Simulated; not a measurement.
## O on the 1x1 (11-20) surface of corundum (cut with top plane 3 O), one in a 1x1 cell, started at the site 'top Al'

Host crystal: corundum, with a band gap (PBE, scalar-relativistic without spin-orbit coupling).

The numbers are results of PBE (plane waves to 420 eV, PAW), not measurements.

Set-up: 31 atoms, 6.6 Å thick at the start under the adsorbate (thin: gaps and levels are the slab's own); mesh 4x3x1; 0.01 eV smearing; dipole correction on; 13 atoms held, the rest relaxed; no symmetry held; spin-polarised, ending with about 2.0 μB a cell; orders that need a larger cell were not tried, no spin-orbit, no U, no dispersion correction. The slab shows no gap over 0.04 eV on its mesh. At the end it is bonded to 2 Al. In PBE this state lies 0.33 eV over the lowest of the starts that converged ('top O #2', where the adsorbate paired with a surface O atom).

The adsorption energy against ½ O2(g) comes out as 1.20 eV. The change of the step from the bottom to the top vacuum level, against the clean slab comes out as 0.37 eV. The energy released by relaxation is 1.82 eV and the height of the binding atom over the mean of the host atoms within 0.3 Å of the top one is 0.638 Å. The nearest host atoms of the binding atom is Al at 1.84 Å, Al at 1.92 Å, O at 2.27 Å and the largest move of a host atom is 0.38 Å. The caution is the clean host was not checked against rearrangement in a larger or rattled cell and the note is in the relaxation the adsorbate left its starting site by 1.4 Å. The cost is roughly 20 core-minutes.

A negative adsorption energy means that the adsorbate is more stable on the surface than in its reference.
